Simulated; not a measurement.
# BAs, thickness series

Consider BAs in the zinc blende structure (space group F-43m, No. 216).

```
BAs
1.0
    0.00000     2.40467     2.40467
    2.40467     0.00000     2.40467
    2.40467     2.40467     0.00000
As B
1 1
Direct
  0.75000   0.75000   0.75000
  0.00000   0.00000   0.00000
```

Cartesian axes are those of the cell as printed.

Free-standing slabs (2 atom(s) a layer) normal to [110] with 15 Å of vacuum; in-plane cell held at bulk.

Computed with Kohn–Sham DFT with the PBE functional, run with PAW and 420 eV plane waves, no spin-orbit coupling.

Notes on the quantities. excess energy per area of both faces: slab less bulk energy over the cell's area: twice a surface energy; uncertain by up to 0.06 J/m²; layer's space group: with vacuum.

```json
[
 {"case": "base", "shortest interatomic distance": "208.3 pm", "band gap": "1.21 eV", "excess energy per area of both faces": "–", "layer's space group": "–"},
 {"case": "1 layer", "shortest interatomic distance": "188.0 pm", "band gap": "zero", "excess energy per area of both faces": "–", "layer's space group": "Pmm2 (No. 25)"},
 {"case": "2 layers", "shortest interatomic distance": "197.7 pm", "band gap": "1.17 eV", "excess energy per area of both faces": "2.07 J/m²", "layer's space group": "Pmn2_1 (No. 31)"},
 {"case": "3 layers", "shortest interatomic distance": "204.1 pm", "band gap": "zero", "excess energy per area of both faces": "2.97 J/m²", "layer's space group": "Pmm2 (No. 25)"},
 {"case": "4 layers", "shortest interatomic distance": "200.8 pm", "band gap": "0.48 eV", "excess energy per area of both faces": "2.89 J/m²", "layer's space group": "Pmn2_1 (No. 31)"},
 {"case": "5 layers", "shortest interatomic distance": "201.0 pm", "band gap": "0.46 eV", "excess energy per area of both faces": "2.94 J/m²", "layer's space group": "Pmm2 (No. 25)"},
 {"case": "6 layers", "shortest interatomic distance": "200.8 pm", "band gap": "0.42 eV", "excess energy per area of both faces": "2.92 J/m²", "layer's space group": "Pmn2_1 (No. 31)"},
 {"case": "7 layers", "shortest interatomic distance": "200.9 pm", "band gap": "0.20 eV", "excess energy per area of both faces": "2.93 J/m²", "layer's space group": "Pmm2 (No. 25)"}
]
```

Slab and bulk use different k-meshes, which limits the precision of the excess energy. Stability against distortions was not tested. The final runs are not spin-polarised. A zero or small gap of BAs can be the functional's error rather than a property of the material.
